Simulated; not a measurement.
This concerns the energy change from cell B to cell A (net 1 C added and 2 F added, other atoms rearranged, in a slab cell with eight atoms a plane). Reaction: cell B + C (graphite) + 2 HF (gas) → cell A + H2 (gas). A negative value means that the right-hand side lies lower.

Cell A: a slab of Si (diamond, Fd-3m) cut along (100), 91 atoms, rectangular cell of 7.67 × 15.33 Å (117.6 Å²), symmetry Pm within 0.02 Å, 13.2 Å thick under 16 Å of vacuum, in-plane vectors held at the crystal's; planes from bottom to top: H8 | Si8H8 | Si8 × 7 | CF8 | F2, its two faces unlike (dipole correction applied); added, foreign or displaced atoms, above the top plane and below the bottom plane and within the planes: SiF bound through Si to 3 Si at 2.34–2.42 Å; CF3Si bound through Si to 3 Si at 2.34–2.41 Å; SiF bound through Si to 3 Si at 2.35–2.42 Å; SiF bound through Si to 3 Si at 2.35–2.43 Å; 12 times H bound to 1 Si at 1.50 Å; four times H bound to 1 Si at 1.51 Å and others; spin state with PBE: run without spin, k-point mesh 3×2×1.
```xyz
91
Lattice="7.6671 0.0000 0.0000 0.0000 15.3342 0.0000 0.0000 0.0000 29.1347" Properties=species:S:1:pos:R:3 pbc="T T T"
Si     7.6671    15.1830     8.9561
Si     7.6672     3.6732     9.0512
Si     7.6671     7.5067     8.9644
Si     0.0002    11.3322     9.0440
Si     3.8336    -0.1545     8.9625
Si     3.8337     3.6701     9.0521
Si     3.8336     7.5076     8.9661
Si     3.8338    11.3335     9.0457
Si     1.9148    15.5532    10.2326
Si     1.9170     4.0602    10.3228
Si     1.9160     7.8821    10.2373
Si     1.9163    11.7217    10.3162
Si     5.7524    15.5531    10.2328
Si     5.7504     4.0601    10.3230
Si     5.7511     7.8819    10.2374
Si     5.7512    11.7216    10.3162
Si     1.9157     2.0986    11.6285
Si     1.9175     6.0018    11.6392
Si     1.9162     9.7629    11.6285
Si     1.9138    13.6670    11.6257
Si     5.7516     2.0986    11.6286
Si     5.7499     6.0017    11.6394
Si     5.7513     9.7628    11.6286
Si     5.7535    13.6669    11.6258
Si     7.6672     2.0361    12.9802
Si     0.0002     5.9554    12.9878
Si     7.6673     9.7016    12.9801
Si     0.0002    13.6209    12.9791
Si     3.8336     2.0395    12.9762
Si     3.8336     5.9606    12.9910
Si     3.8337     9.6998    12.9770
Si     3.8336    13.6259    12.9679
Si     7.6672    15.4936    14.4093
Si     7.6673     3.9938    14.2496
Si     7.6673     7.8297    14.4169
Si    -0.0002    11.6613    14.2452
Si     3.8337     0.1615    14.3999
Si     3.8336     3.9963    14.2484
Si     3.8336     7.8341    14.4247
Si     3.8332    11.6662    14.2276
Si     1.9215     0.1636    15.7808
Si     1.9173     4.0013    15.5754
Si     1.9124     7.8345    15.8016
Si     1.9257    11.6662    15.5595
Si     5.7458     0.1636    15.7807
Si     5.7501     4.0013    15.5751
Si     5.7549     7.8345    15.8014
Si     5.7408    11.6665    15.5593
Si     1.9212     2.1536    17.0359
Si     1.9138     5.8375    17.0541
Si     1.9211     9.8382    17.0393
Si     1.9279    13.5041    17.0304
Si     5.7463     2.1538    17.0356
Si     5.7538     5.8375    17.0538
Si     5.7459     9.8384    17.0388
Si     5.7398    13.5042    17.0305
Si     7.6672     2.7658    18.2332
Si     7.6673     5.1850    18.2520
Si     7.6669    10.4910    18.2114
Si     0.0004    12.8980    18.2208
Si     3.8338     2.7827    18.2436
Si     3.8339     5.2076    18.2499
Si     3.8337    10.4495    18.2560
Si     3.8339    12.8753    18.2519
H      7.6670     0.4132     7.5705
H      7.6672    13.6895     8.7742
H      0.0000     4.1528     7.6342
H      7.6672     2.1714     8.9504
H      7.6671     8.0628     7.5756
H      0.0002     6.0126     8.7898
H      7.6672    11.8173     7.6289
H      7.6673     9.8309     8.9389
H      3.8338     0.4054     7.5751
H      3.8336    13.6856     8.7846
H      3.8338     4.1483     7.6345
H      3.8338     2.1680     8.9534
H      3.8337     8.0638     7.5772
H      3.8335     6.0132     8.7911
H      3.8338    11.8175     7.6302
H      3.8337     9.8320     8.9417
F     -0.0001     2.1966    19.7490
F     -0.0001     5.6870    19.7893
F      0.0003    13.4633    19.7378
F      3.8341     2.2145    19.7596
F      3.8342     5.7668    19.7690
F      3.8338     9.8451    19.7543
F      3.8337    13.4564    19.7620
C      7.6649     9.8769    20.0688
F      6.5722    10.3245    20.7397
F      7.6583     8.5159    20.1422
F      1.0944    10.3146    20.7390
```

Cell B: a slab of Si (diamond, Fd-3m) cut along (100), 88 atoms, rectangular cell of 7.67 × 15.33 Å (117.6 Å²), symmetry Pma2 within 0.02 Å, 12.2 Å thick under 16 Å of vacuum, in-plane vectors held at the crystal's; planes from bottom to top: H8 | Si8H8 | Si8 × 7 | F8, its two faces unlike (dipole correction applied); added, foreign or displaced atoms, above the top plane and below the bottom plane and within the planes: four times Si2F2 bound through Si to 2 Si at 2.35 Å; 12 times H bound to 1 Si at 1.50 Å; four times H bound to 1 Si at 1.51 Å; spin state with PBE: run without spin, k-point mesh 3×2×1.
```xyz
88
Lattice="7.6671 0.0000 0.0000 0.0000 15.3342 0.0000 0.0000 0.0000 28.0009" Properties=species:S:1:pos:R:3 pbc="T T T"
Si     7.6671    15.6907     8.9476
Si     7.6671     4.1989     9.0284
Si     0.0000     8.0236     8.9476
Si     7.6671    11.8660     9.0284
Si     3.8335    -0.3565     8.9476
Si     3.8335     3.4682     9.0284
Si     3.8335     7.3105     8.9476
Si     3.8335    11.1353     9.0284
Si     1.9168    15.3342    10.2299
Si     1.9168     3.8335    10.3119
Si     1.9168     7.6671    10.2299
Si     1.9168    11.5006    10.3119
Si     5.7503     0.0000    10.2299
Si     5.7503     3.8335    10.3119
Si     5.7503     7.6671    10.2299
Si     5.7503    11.5006    10.3119
Si     1.9171     1.8828    11.6254
Si     1.9164     5.7843    11.6254
Si     1.9171     9.5499    11.6254
Si     1.9164    13.4513    11.6254
Si     5.7499     1.8828    11.6254
Si     5.7507     5.7843    11.6254
Si     5.7499     9.5499    11.6254
Si     5.7507    13.4513    11.6254
Si     0.0000     1.8477    12.9750
Si     7.6671     5.7668    12.9762
Si     0.0000     9.5148    12.9750
Si     0.0000    13.4339    12.9762
Si     3.8335     1.9003    12.9762
Si     3.8335     5.8193    12.9750
Si     3.8335     9.5673    12.9762
Si     3.8335    13.4864    12.9750
Si     0.0000    15.3129    14.4060
Si     0.0000     3.8108    14.2401
Si     0.0000     7.6458    14.4060
Si     0.0000    11.4779    14.2401
Si     3.8335     0.0213    14.4060
Si     3.8335     3.8563    14.2401
Si     3.8335     7.6884    14.4060
Si     3.8335    11.5234    14.2401
Si     1.9168     0.0000    15.7840
Si     1.9168     3.8335    15.5656
Si     1.9168     7.6671    15.7840
Si     1.9168    11.5006    15.5656
Si     5.7503     0.0000    15.7840
Si     5.7503     3.8335    15.5656
Si     5.7503     7.6671    15.7840
Si     5.7503    11.5006    15.5656
Si     1.9164     1.9938    17.0358
Si     1.9171     5.6733    17.0358
Si     1.9164     9.6609    17.0358
Si     1.9171    13.3403    17.0358
Si     5.7507     1.9938    17.0358
Si     5.7500     5.6733    17.0358
Si     5.7507     9.6609    17.0358
Si     5.7500    13.3403    17.0358
Si     7.6671     2.6252    18.2371
Si     7.6671     5.0491    18.2381
Si     0.0000    10.2923    18.2371
Si     0.0000    12.7162    18.2381
Si     3.8335     2.6179    18.2381
Si     3.8335     5.0419    18.2371
Si     3.8335    10.2850    18.2381
Si     3.8335    12.7090    18.2371
H      0.0000     1.8515     8.7754
H      0.0000    15.1349     7.5589
H      7.6671     5.7002     8.9197
H      7.6671     3.7102     7.6148
H      0.0000     9.5185     8.7754
H      0.0000     7.4678     7.5589
H      0.0000    13.3673     8.9197
H      0.0000    11.3773     7.6148
H      3.8335     0.1992     7.5589
H      3.8335    13.4827     8.7754
H      3.8335     3.9569     7.6148
H      3.8335     1.9669     8.9197
H      3.8335     7.8663     7.5589
H      3.8335     5.8156     8.7754
H      3.8335    11.6239     7.6148
H      3.8335     9.6339     8.9197
F      7.6671     2.0609    19.7551
F      7.6671     5.6129    19.7562
F      0.0000     9.7280    19.7551
F      0.0000    13.2800    19.7562
F      3.8335     2.0542    19.7562
F      3.8335     5.6062    19.7551
F      3.8335     9.7212    19.7562
F      3.8335    13.2733    19.7551
```

Reference: C (graphite, P6₃/mmc), 4 atoms in the cell, k-point mesh 18×18×6 on the run's own vectors. Conventional cell: a = b = 2.465 Å, c = 6.742 Å, α = β = 90.00°, γ = 120.00°.

Reference: an isolated H2 molecule (singlet) in a box of 11 × 11 × 13 Å.

Reference: an isolated HF molecule (singlet) in a box of 11 × 11 × 13 Å.

Computed with an electronic-structure code (plane waves, PAW), the program's default PAW set, cutoff 420 eV, 500 eV for r2SCAN. The structures are at rest with PBE+D3(BJ), within the held lattices; other levels are single points on them. HSE06 runs on coarser k-point meshes, mended by the PBE difference between the two meshes. Some cells are metallic or hold partly filled levels, where a hybrid on a coarse mesh is less sure. Neutral cells; Fermi-Dirac smearing of at most 0.05 eV in the solids, energies taken to zero width. The lattices are those relaxed with PBE+D3(BJ), so at other levels the solids can be strained, which adds to the spread. Larger cells are relaxed from a start prepared with the learned potential CHGNet, on a coarser mesh till forces fall under 0.03 eV/Å, which some starts already meet. A dispersion term (D3(BJ), or D4 for r2SCAN) was computed beside these levels and is taken off wherever the name lacks it. The PAW files were made for PBE and serve at the other functionals too. Space groups of crystals are read within 0.01 Å. Static lattices, no vibrational contributions. Cells are local rest points, mostly with their start's symmetry. No correction for cell size. Cell A has symmetry Pm within 0.02 Å and got no random move, so less symmetric positions, which may lie lower, weren't tried. Cell B has symmetry Pma2 within 0.02 Å and got no random move, so less symmetric positions, which may lie lower, weren't tried.

What is the computed value (PBE)?

2.45 eV, for cell B + C (graphite) + 2 HF (gas) → cell A + H2 (gas).

What do the other levels give, and how wide is the spread?


```
Functional  value (eV)  less PBE
----------  ----------  --------
PBE+D3(BJ)        2.39     -0.06
r2SCAN            2.36     -0.09
r2SCAN+D4         2.33     -0.12
HSE06             2.53      0.08
```

The levels shown span 0.20 eV, from r2SCAN+D4 (2.33) to HSE06 (2.53).

The program is a code for electronic structure.
